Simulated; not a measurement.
# ZrN in the rock salt structure (space group Fm-3m, No. 225)

```cif
data_NZr
_chemical_formula_sum 'N1 Zr1'
_space_group_name_H-M_alt 'P 1'
_space_group_IT_number 1
_cell_length_a 3.24314
_cell_length_b 3.24314
_cell_length_c 3.24314
_cell_angle_alpha 60.000
_cell_angle_beta 60.000
_cell_angle_gamma 60.000
loop_
_space_group_symop_operation_xyz
  'x, y, z'
loop_
_atom_site_label
_atom_site_type_symbol
_atom_site_fract_x
_atom_site_fract_y
_atom_site_fract_z
_atom_site_occupancy
N1 N 0.00000 0.00000 0.00000 1
Zr1 Zr 0.50000 0.50000 0.50000 1
```

The values are results of plane-wave PAW DFT at the r2SCAN level (unnamed code 500 eV), without spin-orbit coupling, earlier PAW set, not measurements. Γ-centred 17×17×17 mesh, Fermi–Dirac width 0.05 eV.

The volume per atom comes out as 12.06 Å³. The density is 7.24 g/cm³, the band gap is zero and the total energy comes out as -2291.873 eV/atom (σ→0; compares only within this code and set-up).

Stability against distortions was not tested. The final runs are not spin-polarised. An odd electron count without spin: ZrN.
